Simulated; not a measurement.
Al (fcc), Σ27 (115) [1-10] symmetric tilt. One Ga atom replaces one Al atom in a bicrystal of 44 atoms (one solute to 42 Å² of one boundary, a high coverage); atoms relaxed, cell held. Energies count from the site farthest from both boundaries, which lies only 4.1 Å away; negative means that the solute is drawn to the site. The cell is neutral. k-points: Γ-centred 2×11×2 mesh; occupations: Fermi-Dirac, 0.10 eV; spin polarisation not allowed. Scalar-relativistic, no spin-orbit coupling.

Sites tried, by distance from the nearest boundary plane (Å): 0.14, 0.14, 1.22, 1.22.

Question: Does Ga segregate by the program with PBE, and with what energy at each site?

Answer: 0.14 Å: 0.00 eV; 0.14 Å: 0.00 eV; 1.22 Å: -0.11 eV; 1.22 Å: -0.11 eV. The most favoured site tried binds it by 0.11 eV.
